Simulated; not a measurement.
## Hypothetical P6_3/mmc SnSe2, pressure series

Base system: SnSe₂ in the 2H-MoS2 type structure (space group P6_3/mmc, No. 194; a = 3.769 Å, c = 11.291 Å; a hypothetical phase, not in the database extracts checked; layers stacked along the Cartesian z axis). Relaxation drew the layers together, from c = 13.169 Å at the start, and left Se–Se contacts between them well below the van der Waals distance. So this is no ordinary van der Waals layered crystal, and its c/a ratio under pressure shouldn't be taken as typical of one.

Cell and atoms are relaxed at each pressure.

All numbers come from PBEsol-D3(BJ), PAW, 420 eV (no SOC), earlier PAW set.

```tsv
case	c/a ratio	lattice parameter a
base	2.995	3.769 Å
pressure 0.3 GPa	2.997	3.763 Å
pressure 0.7 GPa	2.999	3.755 Å
pressure 1.5 GPa	3.003	3.739 Å
pressure 3 GPa	3.011	3.710 Å
pressure 5 GPa	3.022	3.676 Å
pressure 7.5 GPa	3.038	3.637 Å
pressure 10 GPa	3.054	3.601 Å
```

Load acts through the strain it causes; cell and atoms are relaxed under it. No phonon test of stability was made. Competing high-pressure phases were not computed. All final runs are without spin polarisation.
